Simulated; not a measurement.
Starting geometry of a relaxation of a model of amorphous Ge54Se54, as a machine-learned potential (CHGNet) left it. It is a model cell: composition and starting density were chosen by hand, and all elements were melted together.

```
CELL_PARAMETERS angstrom
     14.38063     0.00000     0.00000
      0.00000    14.38063     0.00000
      0.00000     0.00000    14.38063
ATOMIC_POSITIONS crystal
  Ge 0.51084 0.49317 0.31399
  Ge 0.97224 0.84888 0.49802
  Ge 0.77292 0.36873 0.78197
  Ge 0.22857 0.51251 0.89729
  Ge 0.36426 0.05908 0.44117
  Ge 0.14048 0.62640 0.64245
  Ge 0.11644 0.88047 0.57757
  Ge 0.82737 0.87411 0.98743
  Ge 0.56513 0.23506 0.36846
  Ge 0.40298 0.64967 0.43663
  Ge 0.85355 0.89229 0.69184
  Ge 0.65656 0.73403 0.59619
  Ge 0.10632 0.16271 0.09056
  Ge 0.54872 0.46778 0.03208
  Ge 0.19232 0.94500 0.77122
  Ge 0.59306 0.25972 0.76225
  Ge 0.60183 0.77186 0.06716
  Ge 0.85829 0.22042 0.81567
  Ge 0.68752 0.02746 0.24146
  Ge 0.55005 0.99938 0.06834
  Ge 0.10087 0.23865 0.76580
  Ge 0.16514 0.90796 0.07752
  Ge 0.25109 0.78007 0.19597
  Ge 0.95342 0.44180 0.60108
  Ge 0.04514 0.03070 0.93365
  Ge 0.71439 0.38286 0.94399
  Ge 0.64901 0.21632 0.96573
  Ge 0.35998 0.77933 0.68835
  Ge 0.76183 0.41676 0.38392
  Ge 0.09271 0.27839 0.51660
  Ge 0.48177 0.22833 0.94458
  Ge 0.86131 0.91518 0.18445
  Ge 0.40533 0.35680 0.03036
  Ge 0.83964 0.93459 0.44106
  Ge 0.89741 0.57724 0.47125
  Ge 0.47827 0.09515 0.20439
  Ge 0.70555 0.14977 0.11528
  Ge 0.70313 0.62604 0.31857
  Ge 0.31543 0.43924 0.39575
  Ge 0.94621 0.19832 0.03856
  Ge 0.39901 0.64116 0.91714
  Ge 0.35439 0.84160 0.95625
  Ge 0.98537 0.68337 0.10264
  Ge 0.90293 0.48840 0.10054
  Ge 0.55537 0.05911 0.38469
  Ge 0.66216 0.96910 0.56514
  Ge 0.21129 0.41786 0.13741
  Ge 0.90397 0.66887 0.31736
  Ge 0.82515 0.60881 0.91654
  Ge 0.11914 0.65192 0.40512
  Ge 0.22070 0.01300 0.54726
  Ge 0.20020 0.18215 0.34991
  Ge 0.24313 0.04859 0.25722
  Ge 0.26204 0.42918 0.65778
  Se 0.47698 0.76878 0.55759
  Se 0.85471 0.04737 0.30816
  Se 0.18338 0.48163 0.50374
  Se 0.83842 0.26129 0.14670
  Se 0.46586 0.06199 0.93410
  Se 0.12148 0.47563 0.75606
  Se 0.43086 0.26858 0.78204
  Se 0.99735 0.57031 0.96743
  Se 0.03210 0.79294 0.33757
  Se 0.11376 0.28176 0.22639
  Se 0.95888 0.26794 0.63979
  Se 0.06052 0.05607 0.75401
  Se 0.61769 0.51096 0.88534
  Se 0.44138 0.85919 0.10579
  Se 0.22056 0.25145 0.63742
  Se 0.45366 0.49599 0.49708
  Se 0.88146 0.74008 0.59808
  Se 0.72803 0.25895 0.41468
  Se 0.25581 0.63616 0.28558
  Se 0.86413 0.50337 0.74238
  Se 0.08298 0.01641 0.19347
  Se 0.08359 0.10913 0.45425
  Se 0.25642 0.98474 0.92925
  Se 0.36681 0.38264 0.20339
  Se 0.47064 0.77844 0.83602
  Se 0.85194 0.76513 0.85267
  Se 0.53043 0.06941 0.56186
  Se 0.32437 0.12972 0.13522
  Se 0.68873 0.46775 0.23932
  Se 0.68463 0.84500 0.44745
  Se 0.37812 0.51919 0.80608
  Se 0.66006 0.36425 0.65552
  Se 0.98031 0.30948 0.91598
  Se 0.93046 0.41679 0.40338
  Se 0.81676 0.04481 0.56927
  Se 0.03337 0.86014 0.98512
  Se 0.71608 0.54752 0.48679
  Se 0.33717 0.96584 0.68651
  Se 0.65523 0.89513 0.95601
  Se 0.24624 0.71151 0.95345
  Se 0.29833 0.90259 0.32307
  Se 0.01156 0.55605 0.22654
  Se 0.34675 0.23573 0.41866
  Se 0.87462 0.07111 0.94554
  Se 0.10904 0.80392 0.74237
  Se 0.69969 0.85394 0.21312
  Se 0.23768 0.34468 0.97259
  Se 0.56997 0.24378 0.18664
  Se 0.80454 0.64419 0.08732
  Se 0.67144 0.87313 0.70760
  Se 0.68242 0.12658 0.81022
  Se 0.52294 0.66651 0.30415
  Se 0.46024 0.61265 0.07032
  Se 0.21802 0.74659 0.51973
```

The numbers are results of PBE, scalar-relativistic without spin-orbit coupling, PAW (unnamed code default set, large-core Se) (plane waves to 420 eV), not measurements. Sampling: the zone centre alone; Fermi-Dirac width 0.05 eV; no spin polarisation. The cell may change its shape at fixed volume.

Neighbours within Ge-Ge 2.84 Å, Ge-Se 2.94 Å, Se-Se 2.76 Å count as bonded.

**Question.** What does the relaxation do?

**Answer.** The energy falls by 96 meV/atom in 45 steps, and the largest force component goes from 1.24 to 0.029 eV/Å. Self-consistency was reached. Stress components of up to 0.7 GPa stay. Mean coordination at one set of cut-offs (metal atoms count anions alone where O, N, F or Cl are present): Ge 3.33 to 3.54, Se 2.59 to 2.72.

**Question.** Which 12 atoms move most, and how (Å, apart from the cell's own change and a common shift)?

**Answer.** 
| atom | dx | dy | dz |
|---|---|---|---|
| Se94 | 0.38 | -0.01 | -1.61 |
| Ge5 | 1.22 | -0.91 | 0.62 |
| Ge24 | 0.48 | 1.19 | 0.48 |
| Ge23 | 1.25 | -0.38 | 0.16 |
| Ge32 | -0.27 | -1.26 | 0.12 |
| Se67 | -0.28 | 0.53 | 1.13 |
| Ge42 | 0.35 | 0.38 | -1.11 |
| Se107 | -1.10 | -0.12 | -0.25 |
| Ge51 | 0.47 | 0.96 | -0.30 |
| Se65 | 0.27 | 1.04 | 0.03 |
| Ge14 | -0.55 | 0.23 | 0.87 |
| Ge16 | -0.30 | 0.95 | 0.30 |
